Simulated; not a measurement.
Given:

```
NaTaO3
1.0
    3.94442     0.00000     0.00000
    0.00000     3.94442     0.00000
    0.00000     0.00000     3.94442
Na Ta O
1 1 3
Direct
  0.00000   0.00000   0.00000
  0.50000   0.50000   0.50000
  0.00000   0.50000   0.50000
  0.50000   0.50000   0.00000
  0.50000   0.00000   0.50000
```

No spin polarisation.

The values are results of r2SCAN (plane waves to 500 eV, PAW, scalar-relativistic without spin-orbit coupling), not measurements. Settings: 8×8×8 k-points, 0.05 eV Fermi–Dirac smearing.

Task: Predict the width of the top valence band, band gap and space group.

Result: The width of the top valence band comes out as 1.08 eV. The band gap is 2.81 eV. The space group comes out as Pm-3m (No. 221).

With Ta present, leaving out spin-orbit coupling can change the band edges. No phonon test of stability was made. The cell was made from KTaO3 by this change: K → Na; the result is a model cell.

The program is a quantum-chemistry and plane-wave code.
